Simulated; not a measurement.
Hypothetical R-3 C, carrier doping

The reference is C (space group R-3, No. 148; a = 6.318 Å, c = 3.846 Å (hexagonal axes); a hypothetical phase, not in the database extracts checked).

Carriers are added with a uniform background at fixed cell, and the atoms are relaxed at each doping, so the gap changes include their shifts; the Fermi–Dirac width is that of 300 K.

Level of theory: PBEsol (plane waves to 420 eV, PAW, no spin-orbit coupling).

Notes on the quantities. Fermi level from band edge: Fermi level relative to the doped band's edge (positive inside the band; to 0.05 eV).

```
case                      Fermi level from band edge  gap between the host's bands    gap character
------------------------  --------------------------  ----------------------------  ---------------
undoped                                            –                       3.33 eV  indirect, T → L
electrons 2.0×10^21 cm⁻³                    +0.35 eV                       3.30 eV  indirect, T → L
electrons 3.0×10^21 cm⁻³                    +0.45 eV                       3.28 eV  indirect, T → L
electrons 1.0×10^22 cm⁻³                    +0.75 eV                       3.15 eV  indirect, T → L
electrons 2.0×10^22 cm⁻³                    +1.00 eV                       2.85 eV  indirect, T → L
holes 2.0×10^21 cm⁻³                        +0.55 eV                       3.27 eV  indirect, T → L
holes 3.0×10^21 cm⁻³                        +0.70 eV                       3.25 eV  indirect, T → L
holes 1.0×10^22 cm⁻³                        +1.20 eV                       3.12 eV  indirect, T → L
holes 2.0×10^22 cm⁻³                        +1.70 eV                       2.21 eV      direct at T
```

Charged cell with a jellium background: band edges are those of the host's band count, energies are not comparable with the neutral cell, and many-body gap narrowing is missing. At the highest hole doping the atoms relax into a distinctly different arrangement within the same space group, so that row's smaller, direct gap belongs to a changed structure and does not continue the trend of the lower dopings. Stability against distortions that break the symmetry was not tested.

The program is a code for electronic structure.
